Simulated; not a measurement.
**Effective masses and thermopower of CdTe (R3m)**

```
CdTe
1.0
   -0.08481     3.18923     3.18923
    3.18923    -0.08481     3.18923
    3.18923     3.18923    -0.08481
Cd Te
1 1
Direct
  0.99714   0.99714   0.99714
  0.25286   0.25286   0.25286
```

Level of theory: PBE with spin-orbit coupling, rigid bands (plane waves, PAW). Condition of this run: uniaxial stress along [111] of 1.5 GPa (compression positive) (the target of the relaxation). Geometry: cell and atoms relaxed with PBEsol, then loaded as said.

```
Quantity                                                                                                                                                       Value
---------------------------------------------------------------------------------------------------------------------------------------  ---------------------------
band gap                                                                                                                                                     0.45 eV
electron conductivity mass (300 K, dilute)                                                                                                                  0.070 mₑ
hole conductivity mass (300 K, dilute)                                                                                                                       0.32 mₑ
effective density of states N_c (300 K)                                                                                                                  4.1e17 cm⁻³
effective density of states N_v (300 K)                                                                                                                  5.0e18 cm⁻³
density-of-states mass, electrons                                                                                                                           0.065 mₑ
density-of-states mass, holes                                                                                                                                0.34 mₑ
Seebeck coefficient, n-type 1e19 cm⁻³, 300 K                                                                                                                -50 μV/K
Seebeck coefficient, p-type 1e19 cm⁻³, 300 K                                                                                                                208 μV/K
best p-type power factor at 300 K for τ = 10 fs (best axis; densities from 1e16 to 1e21 cm⁻³ tried, whether or not they can be reached)  4.4 μW/(cm·K²) at 1e20 cm⁻³
```

Rigid bands; masses and Seebeck coefficients take one relaxation time τ for all states and one kind of carrier; polarons and phonon drag are left out. Geometry: cell and atoms relaxed with PBEsol.
